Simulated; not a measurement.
Take ZrSi in the rock salt structure (space group Fm-3m, No. 225; a = 5.341 Å; a hypothetical phase, not in the database extracts checked) as the base. Axes: x, y, z lie along the cube axes.

All numbers come from DFT with PBEsol, PAW potentials and a 420 eV plane-wave cutoff, no spin-orbit coupling.

Strains are applied to the cell and any free atomic positions relax; under biaxial strain the out-of-plane vector relaxes too.

One change was made to it. Results:

The pressure (mean of the normal stresses, compression positive) goes from zero to 3.9 GPa; the energy grows by 18 meV/atom; the band gap is still zero; the shortest interatomic distance falls by 0.073 Å to 2.598 Å.

**Question.** Which change produced these results?
A. uniaxial strain ε_xx = +0.47 %
B. uniaxial strain ε_xx = +0.96 %
C. biaxial strain −2.73 %, plane normal [110], relaxed out of plane
D. biaxial strain −0.75 %, plane normal [001], relaxed out of plane

**Answer.** C, biaxial strain −2.73 %, plane normal [110], relaxed out of plane. For comparison, the energy relative to the base in the other runs: uniaxial strain ε_xx = +0.96 % gives +1.5 meV/atom; uniaxial strain ε_xx = +0.47 % gives +0.4 meV/atom; biaxial strain −0.75 %, plane normal [001], relaxed out of plane gives +2.1 meV/atom.

Without a gap, meshes like the base's 15×15×15 leave anisotropic stresses uncertain by several tenths of a GPa, and small strain energies with them. Whether these cells are dynamically stable was not tested. All final runs are without spin polarisation.
